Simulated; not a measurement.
Input:

End structure of the (100) surface of zinc-blende CuI in its 1x1 cell (cut with top plane I, bottom plane I), relaxed from an ideal cut (the real face may reconstruct), outermost plane spacing 1.52 Å in the ideal cut (one of several cuts of this face), with 1 I a cell over the bulk's ratio:

```yaml
crystal:
  lattice:
    - [4.29921, 0.00000, 0.00000]
    - [0.00000, 4.29921, 0.00000]
    - [0.00000, 0.00000, 28.50000]
  atoms:
    - { symbol: I, position: [0.00000, 0.50000, 0.28852] }
    - { symbol: Cu, position: [0.50000, 0.50000, 0.33656] }
    - { symbol: I, position: [0.50000, 0.00000, 0.39430] }
    - { symbol: Cu, position: [0.00000, 0.00000, 0.44596] }
    - { symbol: I, position: [0.00000, 0.50000, 0.50000] }
    - { symbol: Cu, position: [0.50000, 0.50000, 0.55404] }
    - { symbol: I, position: [0.50000, 0.00000, 0.60570] }
    - { symbol: Cu, position: [0.00000, 0.00000, 0.66344] }
    - { symbol: I, position: [0.00000, 0.50000, 0.71148] }
```

Slab: 9 atoms, Cu4I5, 12.2 Å thick at the start; k 6x6x1, smearing 0.025 eV, dipole-corrected; all atoms relaxed; start symmetry kept, larger cells not searched; spin-polarised from one start with parallel moments (other orders not tried), no spin-orbit, no U. The slab shows no gap on its mesh. The starting moment vanished.

Q: Predict the ionisation potential (bulk valence edge below the top vacuum level) from PBE.

A: 5.70 eV

Q: Predict the work function of the top face from PBE.

A: 5.92 eV
